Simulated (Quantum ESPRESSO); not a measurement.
Quantum ESPRESSO 7.5, DFT, PBE, plane waves, PseudoDojo 0.5 standard norm-conserving PBE (local tails restored to the Coulomb form): WSe2 sheet, 1x1, atoms displaced, 3 atoms. Basis and mesh were picked for this test and aren't claimed converged.

* **cell**: 3.28, 3.28, 23.34 Å; 90, 90, 120°
* **distance to the nearest atom**: 2.36 to 2.53 Å
* **task**: scf
* **k mesh**: 5×5×1
* **ecutwfc**: 86 Ry
* **ecutrho**: 344 Ry
* **occupations**: fixed
* **conv_thr**: 3e-09 Ry
* **tprnfor**: true
* **tstress**: false
* **k-point pools (-nk)**: 8
* **diagonalization**: david (default)
* **k-points computed**: 13
* **bands**: 23
* **electrons**: 46
* **G-vectors of the density**: 158085
* **FFT grid**: 40×40×270

Settings of this run: mixing_mode = local-TF, mixing_beta = 0.1, mixing_ndim = 8; 8 ranks.

```tsv
SCF iteration	band solver's avg # of iterations (first pass)	estimated scf accuracy (Ry)
1	2.0	0.08153341
2	1.0	0.07241727
3	2.0	0.00505149
4	3.2	0.00295416
5	1.1	0.00241884
6	2.5	0.00149053
7	1.5	0.00129391
8	3.6	0.00067969
9	1.4	0.00065869
10	5.6	0.00135118
11	1.0	0.00162223
12	2.0	0.00095591
13	5.0	0.00020769
14	4.3	0.00008462
15	5.0	0.00024206
16	5.3	0.00003034
17	2.1	0.00001094
18	5.8	0.00003355
19	2.0	0.00001742
20	4.6	0.00000057
21	4.9	0.00000026
22	1.4	0.00000023
23	3.8	0.00000009
24	5.2	0.00000029
25	2.2	0.00000033
26	1.2	0.00000024
27	4.9	0.00000002
28	3.5	8.4E-09
29	5.2	5.5E-09
30	5.4	4.9E-09
31	2.0	5.9E-09
32	1.0	5.9E-09
33	3.1	1.4E-09
```

It converged after 33 SCF iterations.

Problem. The cycle is slow. Which setting should be changed?

Solution. One answer among several that fit: mixing_beta = 0.7 (17 SCF iterations), all else kept. The other changes of this size gave: mixing_beta = 0.4 (19); mixing_mode = plain (28); mixing_beta = 0.2 (35); mixing_mode = TF (not converged). The change moves the result by: energy under 0.001 meV/atom, forces (largest component) 0.28 meV/Å. Counts are of single runs.
